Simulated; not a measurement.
hcp Y (1 1 0) on wurtzite GaN (0 0 1) (film strained to the substrate, started from cuts of the bulks and a machine-learned relaxation; slabs Ga24N24 and Y10, which can lie off the formulas)

A periodic stack without vacuum, hcp Y (1 1 0) on wurtzite GaN (0 0 1) (film strained to the substrate, started from cuts of the bulks and a machine-learned relaxation; slabs Ga24N24 and Y10, which can lie off the formulas): substrate slab Ga24N24, film Y10, surface cells [[-2, 0], [-1, -2]] and [[0, 1], [-1, 0]], film strained by -1.8 and +1.6 %, outermost planes N/Ga and Y/Y as cut, which need not be the usual terminations and can put a slab off its formula.

The start was prepared with a machine-learned potential, and the result is one local minimum, with the in-plane cell held and forces under 0.04 eV/Å; the film can end far from its bulk form. Here one interface has intermixed: a Ga atom has moved up into the Y film and a Y atom down into the outermost Ga layer, so the height between the slabs is negative there.

All values below come from PBE (plane waves to 420 eV, PAW). No spin–orbit coupling; the runs are not spin-polarised; PBE gaps are too small against experiment. Its k-point mesh 4×5×1, Fermi–Dirac width 0.05 eV.

The interface area is 35.9 Å². The period comes out as 25.46 Å, the heights between the nearest atoms of the two slabs at the two interfaces is -1.74 and 1.54 Å and the Ga–Y contacts across the interfaces within 1.22 times the sum of covalent radii is 24, mean 3.21 Å. The N–Y contacts across the interfaces within 1.22 times the sum of covalent radii is 10, mean 2.43 Å.

```yaml
crystal:
  lattice:
    - [6.43468, 0.00872, -0.17209]
    - [0.00316, 5.56188, 0.38843]
    - [0.00500, -0.35680, 25.50429]
  atoms:
    - { symbol: Ga, position: [0.43822, 0.45985, 0.06281] }
    - { symbol: Ga, position: [0.94972, 0.48300, 0.06296] }
    - { symbol: Ga, position: [0.20517, 0.96020, 0.06273] }
    - { symbol: Ga, position: [0.69212, 0.98177, 0.06294] }
    - { symbol: Ga, position: [0.70739, 0.27999, 0.16605] }
    - { symbol: Ga, position: [0.20633, 0.27691, 0.16554] }
    - { symbol: Ga, position: [0.45774, 0.77701, 0.16554] }
    - { symbol: Ga, position: [0.95697, 0.78009, 0.16605] }
    - { symbol: N, position: [0.45434, 0.44878, 0.13975] }
    - { symbol: N, position: [0.95392, 0.45489, 0.13976] }
    - { symbol: N, position: [0.20450, 0.94882, 0.13968] }
    - { symbol: N, position: [0.70467, 0.95484, 0.13975] }
    - { symbol: N, position: [0.70016, 0.32201, 0.03066] }
    - { symbol: N, position: [0.18810, 0.30373, 0.03612] }
    - { symbol: N, position: [0.44890, 0.80245, 0.03589] }
    - { symbol: N, position: [0.93570, 0.82218, 0.03100] }
    - { symbol: Ga, position: [0.46800, 0.41881, 0.26885] }
    - { symbol: Ga, position: [0.96779, 0.41909, 0.26891] }
    - { symbol: Ga, position: [0.21822, 0.91854, 0.26909] }
    - { symbol: Ga, position: [0.71792, 0.91916, 0.26888] }
    - { symbol: Ga, position: [0.72906, 0.22493, 0.37230] }
    - { symbol: Ga, position: [0.22844, 0.22787, 0.37171] }
    - { symbol: Ga, position: [0.48042, 0.72571, 0.37205] }
    - { symbol: Ga, position: [0.97753, 0.72526, 0.37217] }
    - { symbol: N, position: [0.47680, 0.39925, 0.34584] }
    - { symbol: N, position: [0.97520, 0.39950, 0.34580] }
    - { symbol: N, position: [0.22615, 0.89876, 0.34623] }
    - { symbol: N, position: [0.72626, 0.89966, 0.34574] }
    - { symbol: N, position: [0.71541, 0.25917, 0.24282] }
    - { symbol: N, position: [0.21485, 0.25842, 0.24268] }
    - { symbol: N, position: [0.46549, 0.75865, 0.24262] }
    - { symbol: N, position: [0.96517, 0.75930, 0.24289] }
    - { symbol: Ga, position: [0.49024, 0.36444, 0.47554] }
    - { symbol: Ga, position: [0.98851, 0.36389, 0.47634] }
    - { symbol: Ga, position: [0.23972, 0.86963, 0.47246] }
    - { symbol: Ga, position: [0.74037, 0.86694, 0.47643] }
    - { symbol: Ga, position: [0.74607, 0.18684, 0.58742] }
    - { symbol: Ga, position: [0.31420, 0.66642, 0.66649] }
    - { symbol: Ga, position: [0.49344, 0.67284, 0.57563] }
    - { symbol: Ga, position: [0.01305, 0.67329, 0.57518] }
    - { symbol: N, position: [0.50233, 0.34863, 0.55135] }
    - { symbol: N, position: [0.98951, 0.34763, 0.55319] }
    - { symbol: N, position: [0.24885, 0.84877, 0.54767] }
    - { symbol: N, position: [0.75095, 0.84987, 0.55656] }
    - { symbol: N, position: [0.73730, 0.20384, 0.44947] }
    - { symbol: N, position: [0.23605, 0.21024, 0.44834] }
    - { symbol: N, position: [0.48983, 0.70611, 0.44912] }
    - { symbol: N, position: [0.98474, 0.70495, 0.44935] }
    - { symbol: Y, position: [0.75861, 0.74706, 0.67097] }
    - { symbol: Y, position: [0.25442, 0.16803, 0.59829] }
    - { symbol: Y, position: [0.14238, 0.72638, 0.76336] }
    - { symbol: Y, position: [0.51142, 0.21989, 0.73792] }
    - { symbol: Y, position: [0.64801, 0.69893, 0.82141] }
    - { symbol: Y, position: [0.94692, 0.20315, 0.82743] }
    - { symbol: Y, position: [0.13456, 0.68445, 0.89098] }
    - { symbol: Y, position: [0.45667, 0.18426, 0.87750] }
    - { symbol: Y, position: [0.63716, 0.66184, 0.96861] }
    - { symbol: Y, position: [0.97939, 0.16418, 0.97016] }
```
